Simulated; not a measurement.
Carrier properties of a hypothetical litharge-type SnSe monolayer (P4/nmm, not the puckered black-phosphorus-like layer of real SnSe)

Input:

```
SnSe
1.0
    4.98099     0.00000     0.00000
    0.00000     4.98099     0.00000
    0.00000     0.00000    18.79633
Sn Se
2 2
Direct
  0.50000   0.00000   0.56848
  0.00000   0.50000   0.43152
  0.00000   0.00000   0.50000
  0.50000   0.50000   0.50000
```

Level of theory: PBEsol, rigid bands (plane waves, PAW, scalar-relativistic). Condition of this run: biaxial strain -2 %. Cell: cell and atoms relaxed with PBEsol, then strained as said, without relaxing the atoms again; the cell above is the strained one.

```json
{
  "band_gap": "0.80 eV",
  "electron conductivity mass (300 K, dilute)": "1.46 mₑ",
  "effective density of states N_c (300 K)": "7.9e13 cm⁻²",
  "Seebeck coefficient, n-type 1.9e12 cm⁻², 300 K": "-464 μV/K"
}
```

Rigid bands; masses and Seebeck coefficients take one relaxation time τ for all states and one kind of carrier; polarons and phonon drag are left out. Spin-orbit coupling is left out.
